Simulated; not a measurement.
Consider Zn vacancy in spinel ZnGa2O4, charge state -2. Method: PBE, PAW (plane waves to 420 eV).

56-site cell at the relaxed PBE lattice, the Γ point alone, smearing 0.01 eV, spin-restricted, no finite-size correction. Static, classical nuclei. The charge state is imposed; whether it is stable for some Fermi level was not computed. Forms of the defect that were not tried may lie lower.

Barriers: single points on a 2×2×2 k-point mesh shifted by half a step at the bands' geometries.

Relaxed starting cell (atoms counted from 1):

```xyz
55
Lattice="8.4482 0.0000 0.0000 0.0000 8.4482 0.0000 0.0000 0.0000 8.4482" Properties=species:S:1:pos:R:3 pbc="T T T"
Zn     2.0900     6.3538     2.1363
Ga     3.1293     1.0557     3.1773
Ga     5.3081     7.3944     3.1776
Ga     7.3879     7.3941     1.0970
Ga     1.0493     1.0561     1.0970
O      0.9572     7.4861     0.9484
O      3.0890     1.1662     1.1374
O      5.1591     0.9638     3.2692
O      1.1595     3.0957     1.1373
O      3.2778     7.4862     3.2693
O      3.0893     3.0955     3.0668
O      7.4794     0.9638     0.9486
O      1.2061     1.2126     3.0203
Zn    -0.0059     4.2251     0.0081
Zn     2.0906     2.0971     6.3283
Ga     3.1610     5.2823     7.3995
Ga     5.2756     3.1685     7.3991
Ga     7.3878     3.1356     5.2866
Ga     1.0490     5.3145     5.2866
O      0.9576     3.2846     5.1950
O      3.0890     5.3545     5.3972
O      5.1778     5.1846     7.4968
O      1.2063     7.2377     5.4436
O      3.2591     3.2661     7.4968
O      3.0890     7.2839     7.3267
O      7.4794     5.1656     5.1948
O      1.1592     5.3548     7.3267
Zn     4.2184     0.0008     0.0078
Zn     6.3463     6.3531     6.3283
Ga     7.3873     1.0559     7.3672
Ga     1.0489     7.3945     7.3666
Ga     3.1297     7.3941     5.2869
Ga     5.3073     1.0560     5.2871
O      5.1591     7.4862     5.1953
O      7.2306     1.2126     5.4440
O      0.9573     0.9640     7.5155
O      5.3480     3.0958     5.3971
O      7.4795     7.4863     7.5153
O      7.2773     3.0957     7.3268
O      3.2779     0.9639     5.1955
O      5.3477     1.1663     7.3269
Zn     4.2181     4.2252     4.2322
Zn     6.3463     2.0967     2.1356
Ga     7.3876     5.3138     3.1772
Ga     1.0493     3.1360     3.1771
Ga     3.1617     3.1681     1.0649
Ga     5.2751     5.2825     1.0650
O      5.1780     3.2659     0.9673
O      7.2773     5.3543     1.1372
O      0.9574     5.1656     3.2686
O      5.3480     7.2840     1.1373
O      7.4797     3.2841     3.2689
O      7.2309     7.2371     3.0200
O      3.2590     5.1846     0.9674
O      5.3477     5.3546     3.0670
```
Cell charge -2.

End state 1 differs by these moves (Å; atoms that move under 0.08 Å are left out):

| atom | element | Δx | Δy | Δz |
|---|---|---|---|---|
| 13 | O | -0.06 | -0.06 | 0.04 |
| 15 | Zn | -2.08 | -2.08 | -2.08 |
| 20 | O | -0.06 | 0.04 | -0.06 |
| 23 | O | -0.06 | 0.04 | -0.06 |
| 24 | O | 0.06 | 0.06 | 0.06 |
| 35 | O | 0.04 | -0.06 | -0.06 |
| 36 | O | -0.06 | -0.06 | 0.04 |
| 40 | O | 0.04 | -0.06 | -0.06 |
| 53 | O | 0.06 | 0.06 | 0.06 |

Problem. Estimate the forward and backward barriers to end state 1 that PBE, PAW returns for this input.

Solution. forward 0.73 eV, backward 0.73 eV; at the saddle point atom 15 has neighbours 3 O at 2.02, 3 O at 2.43 Å. The saddle point's order was not checked, and it lies on a symmetry element of the cell, where a band can be held.
